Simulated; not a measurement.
Se on a O site (surface) in a 2x1 cell of the 1x1 (100) surface of monoclinic ZrO2 (cut with top plane 2 O)

Host crystal: monoclinic ZrO2, with a band gap (PBE, scalar-relativistic without spin-orbit coupling).

Level of theory: PBE (plane waves to 420 eV, PAW).

Set-up: 48 atoms, 9.4 Å thick at the start (thin: gaps and levels are the slab's own); mesh 2x4x1; 0.01 eV smearing; dipole correction on; 4 atoms held, the rest relaxed; no symmetry held; no spin, no spin-orbit, no U.

- formation energy against ½ O2(g), trigonal Se = 263 kJ/mol
- gap of the slab on its k-mesh = 2.33 eV
- highest filled level below the top vacuum level = 6.52 eV
- change of the step from the bottom to the top vacuum level, against the clean slab = 0.33 eV
- energy released by relaxation = 8.61 eV
- largest move of a host atom = 1.00 Å
- caution = the host itself rearranges in this cell, so the energy holds part of a reconstruction
